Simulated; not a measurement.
Structures of equal composition on the (000-1) surface of 4H silicon carbide (C plane on top): (√3x√3)R30° B adatom at H3; (√3x√3)R30° B adatom at T4. The slabs share one bottom face, and each structure is named by its start. These are constructed structures in small cells; real faces may alloy, dewet or reconstruct in larger ones, and not all known structures of the face are among them. Slabs of about 11 Å, Fermi-Dirac smearing of 0.025 eV. Bottom of the slabs: H caps. Relaxed from the named starts with such symmetry as they have, on meshes of like density; energies extrapolated to zero smearing; spin only where a row says so; no spin-orbit coupling, no U. Brackets mark spin-polarised runs, whose order is one that fits the cell. Where a second, spin-polarised start was run, the lower counts.

Method: PBE (plane waves to 420 eV, PAW).

Q: Rank these by energy per 1x1 cell (lowest first), as PBE gives it.

A: (√3x√3)R30° B adatom at H3 (0.000 eV, gap 1.90 eV on the mesh), (√3x√3)R30° B adatom at T4 (0.259 eV (3 B–C bonds formed), gap 2.00 eV on the mesh)
